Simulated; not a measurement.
## A constructed model of the (111) surface of fcc Cu, a layer of Co in place of the second plane (bottom of the slab: a bare face, its two planes held)

Level of theory: PBE (plane waves to 420 eV, PAW).

Slab: 6 atoms, 10.4 Å thick at the start with caps and adatoms (thin: gaps and levels are the slab's own); k 17x17x1, smearing 0.1 eV, dipole-corrected; 2 atoms held, the rest relaxed; start symmetry kept, larger cells not searched; spin-polarised, ending with about 1.6 μB a cell; orders that need a larger cell were not tried, no spin-orbit, no U. In PBE it lies 0.07 eV a 1x1 cell over the lowest computed structure of the same composition (a layer of Co in place of the third plane).

| Property | Value |
|---|---|
| work function of the top face | 4.77 eV |
| energy released by relaxation | 0.000 eV |
| magnetic moment of the cell | 1.59 μB |
| cost | about 2.4 core-minutes (a rough figure) |
